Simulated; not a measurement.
The reference is MgB2 (space group P6/mmm, No. 191; a = 3.075 Å, c = 3.525 Å; relaxed with 0.1 eV smearing). Axes: x lies along a and z along c of the hexagonal cell.

All numbers come from Kohn–Sham DFT with the PBE functional, run with PAW and 420 eV plane waves, no spin-orbit coupling.

Strains are applied to the cell and any free atomic positions relax; under biaxial strain the out-of-plane vector relaxes too.

One change was made to it. Results:

```
quantity            base    after
---------------  -------  -------
volume per atom  9.62 Å³  9.54 Å³
band gap            zero     zero
```

Task: Which of these changes matches the shifts?
A) biaxial strain −1.00 %, plane normal [001], relaxed out of plane
B) biaxial strain −0.50 %, plane normal [001], relaxed out of plane
C) biaxial strain +1.00 %, plane normal [001], relaxed out of plane
D) biaxial strain −2.50 %, plane normal [001], relaxed out of plane
E) biaxial strain −2.00 %, plane normal [001], relaxed out of plane

Result: B, biaxial strain −0.50 %, plane normal [001], relaxed out of plane. For comparison, the volume per atom in the other runs: biaxial strain −2.00 %, plane normal [001], relaxed out of plane gives 9.29 Å³; biaxial strain −1.00 %, plane normal [001], relaxed out of plane gives 9.45 Å³; biaxial strain +1.00 %, plane normal [001], relaxed out of plane gives 9.79 Å³; biaxial strain −2.50 %, plane normal [001], relaxed out of plane gives 9.20 Å³.

Stability against distortions was not tested. All final runs are without spin polarisation.
